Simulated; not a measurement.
```xyz
44
Lattice="3.5701 0.0002 0.1067 -0.0005 3.5716 0.0047 2.2172 0.4900 30.0320" Properties=species:S:1:pos:R:3 pbc="T T T"
C      3.8941     3.4499     2.0549
C      2.0997     1.6546     2.0011
C      0.9213     1.0840     1.2226
C      3.3844     2.1878     1.1967
C      2.0387     3.4538     3.8375
C      3.8317     1.6615     3.8433
C      2.9184     0.7227     2.9398
C      1.2273     2.6031     2.8918
C      3.7743     3.4485     5.6527
C      1.9897     1.6630     5.5971
C      1.1194     0.7757     4.6784
C      2.9129     2.5527     4.7302
C      1.9366     3.4465     7.3854
C      3.7219     1.6608     7.4345
C      2.8543     0.7675     6.5150
C      1.0724     2.5566     6.4642
C      3.6709     3.4464     9.2229
C      1.8822     1.6566     9.1671
C      1.0181     0.7671     8.2458
C      2.8031     2.5527     8.3035
C      1.8365     3.4369    10.9545
C      3.6114     1.6616    11.0058
C      2.7506     0.7648    10.0853
C      0.9654     2.5506    10.0343
C      3.6227     3.5010    12.8020
C      1.7177     1.5945    12.7426
C      0.9143     0.7617    11.7903
C      2.6961     2.5490    11.9001
C      2.1192     3.0479    14.3968
C      3.1214     2.0472    14.3904
C      2.6450     0.7587    13.7103
C      0.8596     2.5442    13.6597
Ca     3.9825     1.0086    19.7029
Ca     2.2578     2.7887    17.2779
Ca     3.8544     1.0013    24.4513
Ca     2.1329     2.7930    22.0178
Ca     3.8317     0.8223    29.2566
Ca     2.0267     2.7511    26.7526
O      2.2054     2.7977    19.7520
O      4.0745     1.0258    17.4929
O      2.0524     2.7935    24.5200
O      3.9135     1.0084    22.1930
O      5.4136     2.8916    29.7058
O      3.7320     1.0490    26.9023
```

The first 32 atoms are the substrate (C-dia), the rest the film (CaO-rs).

Values marked by level come from PBE (plane waves to 420 eV, PAW); HSE06 (plane waves to 420 eV, PAW). Geometries and values that name no level are of the first. Scalar-relativistic, without spin–orbit coupling; PBE gaps are too small against experiment. Its k-point mesh 7×7×1, Fermi–Dirac width 0.05 eV. HSE06 ran on meshes of its own (9×9×9, 3×3×4); its edges and gaps are taken over the mesh and over extra points off it, mostly where PBE has its edges.

Describe the bonding at the interfaces and give the band alignment.

A periodic stack without vacuum, rock-salt CaO (0 0 1) on diamond (0 0 1) (film strained to the substrate, faces as cut): substrate slab C32, film Ca6O6, surface cells [[0, -1], [2, 1]] and [[1, 0], [1, 1]], film strained by +4.5 and +4.5 %, faces C/C and CaO/CaO as cut (like faces can put a slab off its formula).
- interface area = 12.8 Å²
- period = 29.95 Å
- gaps between the outermost planes at the two interfaces = 2.88 and 1.52 Å
- C–Ca contacts across the interfaces within 1.22 times the sum of covalent radii = 3, mean 2.73 Å
- C–O contacts across the interfaces within 1.22 times the sum of covalent radii = 1, mean 1.55 Å
- valence offset, film less substrate (PBE, at the middle of a substrate layer that carries a field) = -2.06 eV
- valence offset, film less substrate (HSE06 edges on the PBE line-up, at the middle of a substrate layer that carries a field) = -2.51 eV
- conduction offset (HSE06 edges on the PBE line-up, at the middle of a substrate layer that carries a field) = -2.69 eV
- spin-polarised check at this geometry = keeps a moment, energy 0.00 eV
- slope of the mean potential energy in the substrate = -9.7 MV/cm × e
